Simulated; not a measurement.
The parent structure is HfO2 in the fluorite structure (space group Fm-3m, No. 225; a = 5.0438 Å). Axes: x, y, z lie along the cube axes.

Level of theory: PBEsol, PAW, cutoff 420 eV, without spin-orbit coupling.

Perturbation: tensor shear ε_xy = +0.57 % (engineering shear γ = 0.0114); the atoms relax in the strained cell.

Question: Predict the stress tensor and what it implies for the stiffness.

Answer: Stress of the strained cell less that of the base (GPa, compression positive):
```
   0.02   -0.78    0.00
  -0.78    0.02    0.00
   0.00    0.00    0.02
```

Then −Δσ/γ with γ = 2ε = 0.0114 gives relaxed-ion elastic constants: C66 ≈ 69 GPa.

No phonon test of stability was made. This is not the structure that HfO2 has at room temperature and ambient pressure.
